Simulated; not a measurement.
## cubic BaZrO3 (1 1 0) on germanium (1 1 0) (film strained to the substrate, started from cuts of the bulks and a machine-learned relaxation; nearly gapless at this level, with 0.02 eV by band count on the k-point mesh; slabs Ge16 and Ba3Zr3O11, which can lie off the formulas)

A periodic stack without vacuum, cubic BaZrO3 (1 1 0) on germanium (1 1 0) (film strained to the substrate, started from cuts of the bulks and a machine-learned relaxation; nearly gapless at this level, with 0.02 eV by band count on the k-point mesh; slabs Ge16 and Ba3Zr3O11, which can lie off the formulas): substrate slab Ge16, film Ba3Zr3O11, surface cells [[0, -1], [1, -1]] and [[1, 0], [1, 1]], film strained by -3.7 and -3.7 %, outermost planes Ge/Ge and O/O as cut, which need not be the usual terminations and can put a slab off its formula.

The start was prepared with a machine-learned potential, and the result is one local minimum, with the in-plane cell held and forces under 0.04 eV/Å; the film can end far from its bulk form.

The numbers are results of PBE (plane waves to 420 eV, PAW), not measurements. Scalar-relativistic, without spin–orbit coupling; PBE gaps are too small against experiment. Its k-point mesh 7×4×1, Fermi–Dirac width 0.05 eV.

* **interface area**: 23.5 Å²
* **period**: 26.46 Å
* **heights between the nearest atoms of the two slabs at the two interfaces**: 1.59 and 1.58 Å
* **Ba–Ge contacts across the interfaces within 1.22 times the sum of covalent radii**: 4, mean 3.94 Å
* **Ge–O contacts across the interfaces within 1.22 times the sum of covalent radii**: 4, mean 1.83 Å
* **Ge–Zr contacts across the interfaces within 1.22 times the sum of covalent radii**: 4, mean 3.38 Å
* **spin-polarised check at this geometry**: falls back to no moment

```yaml
crystal:
  lattice:
    - [4.07198, -0.00037, -0.09781]
    - [4.07154, 5.75947, -0.14840]
    - [-3.36306, -2.63708, 26.57179]
  atoms:
    - { symbol: Ge, position: [0.23800, 0.51972, 0.10646] }
    - { symbol: Ge, position: [0.49888, 0.76224, 0.10653] }
    - { symbol: Ge, position: [0.19276, 0.97920, 0.03098] }
    - { symbol: Ge, position: [0.46748, 0.22709, 0.03080] }
    - { symbol: Ge, position: [0.31915, 0.59215, 0.25902] }
    - { symbol: Ge, position: [0.56965, 0.84166, 0.25910] }
    - { symbol: Ge, position: [0.28024, 0.05487, 0.18243] }
    - { symbol: Ge, position: [0.53256, 0.30244, 0.18232] }
    - { symbol: Ge, position: [0.39413, 0.66926, 0.41267] }
    - { symbol: Ge, position: [0.64640, 0.91688, 0.41270] }
    - { symbol: Ge, position: [0.35665, 0.13048, 0.33605] }
    - { symbol: Ge, position: [0.60703, 0.37987, 0.33594] }
    - { symbol: Ge, position: [0.48359, 0.74390, 0.56407] }
    - { symbol: Ge, position: [0.71281, 0.99203, 0.56424] }
    - { symbol: Ge, position: [0.43089, 0.20936, 0.48862] }
    - { symbol: Ge, position: [0.68493, 0.45169, 0.48848] }
    - { symbol: Ba, position: [0.65917, 0.42433, 0.68170] }
    - { symbol: Zr, position: [0.65931, 0.92522, 0.68355] }
    - { symbol: O, position: [0.77524, 0.64952, 0.62419] }
    - { symbol: O, position: [0.48077, 0.14463, 0.62457] }
    - { symbol: O, position: [0.16250, 0.92967, 0.69134] }
    - { symbol: Ba, position: [0.21556, 0.98169, 0.79751] }
    - { symbol: Zr, position: [0.21566, 0.48161, 0.79753] }
    - { symbol: O, position: [0.42033, 0.20743, 0.73904] }
    - { symbol: O, position: [0.95351, 0.69709, 0.73878] }
    - { symbol: O, position: [0.71400, 0.48325, 0.79744] }
    - { symbol: Ba, position: [0.76991, 0.53951, 0.91346] }
    - { symbol: Zr, position: [0.77108, 0.03872, 0.91148] }
    - { symbol: O, position: [0.98940, 0.75510, 0.85640] }
    - { symbol: O, position: [0.50175, 0.26513, 0.85587] }
    - { symbol: O, position: [0.26680, 0.03580, 0.90366] }
    - { symbol: O, position: [0.45302, 0.31850, 0.97027] }
    - { symbol: O, position: [0.14820, 0.82413, 0.97109] }
```
